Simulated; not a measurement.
```yaml
crystal:
  lattice:
    - [17.50000, 0.00000, 0.00000]
    - [0.00000, 17.50000, 0.00000]
    - [0.00000, 0.00000, 6.34774]
  atoms:
    - { symbol: Sn, position: [0.32891, 0.32891, 0.00000] }
    - { symbol: Te, position: [0.32294, 0.32294, 0.50000] }
    - { symbol: Te, position: [0.31653, 0.50000, 0.00000] }
    - { symbol: Sn, position: [0.32250, 0.50000, 0.50000] }
    - { symbol: Sn, position: [0.32891, 0.67109, 0.00000] }
    - { symbol: Te, position: [0.32294, 0.67706, 0.50000] }
    - { symbol: Te, position: [0.50000, 0.31653, 0.00000] }
    - { symbol: Sn, position: [0.50000, 0.32250, 0.50000] }
    - { symbol: Sn, position: [0.50000, 0.50000, 0.00000] }
    - { symbol: Te, position: [0.50000, 0.50000, 0.50000] }
    - { symbol: Te, position: [0.50000, 0.68347, 0.00000] }
    - { symbol: Sn, position: [0.50000, 0.67750, 0.50000] }
    - { symbol: Sn, position: [0.67109, 0.32891, 0.00000] }
    - { symbol: Te, position: [0.67706, 0.32294, 0.50000] }
    - { symbol: Te, position: [0.68347, 0.50000, 0.00000] }
    - { symbol: Sn, position: [0.67750, 0.50000, 0.50000] }
    - { symbol: Sn, position: [0.67109, 0.67109, 0.00000] }
    - { symbol: Te, position: [0.67706, 0.67706, 0.50000] }
```

Levels: PBE (plane waves to 420 eV, PAW); r2SCAN (plane waves to 500 eV, PAW); HSE06. Unmarked values and the geometry are of the first. Mesh 1×1×6. No spin polarisation. Isolated but for its images some 11 Å away. An idealised model, cut from the bulk lattice. Symmetry and one short period hold its shape; lower forms weren't sought. Values not marked SOC lack spin–orbit coupling. On relaxing, bonds broke or formed, so the name tells the start alone. HSE06 ran on a 1×1×3 mesh and at PBE's edge points. Buckling under compression is shut out by symmetry and the short period.

### Question
Give the properties of this body.

### Answer
```
Property                                                                                                       Value
---------------------------------------------------------  ---------------------------------------------------------
largest distance between nuclei across the axis                                                               8.76 Å
PBE gap                                                    0.67 eV, indirect, from k = 0.427 × 2π/c to the zone edge
electron mass along the axis (PBE)                                                                           0.43 mₑ
hole mass along the axis (PBE)                                                                              0.054 mₑ
valence and conduction edges under the vacuum level (PBE)                                           4.44 and 3.77 eV
r2SCAN gap at this geometry                                                                                  0.77 eV
HSE06 gap at this geometry                                                                                   1.02 eV
axial stiffness dF/dε                                                                                         116 nN
```
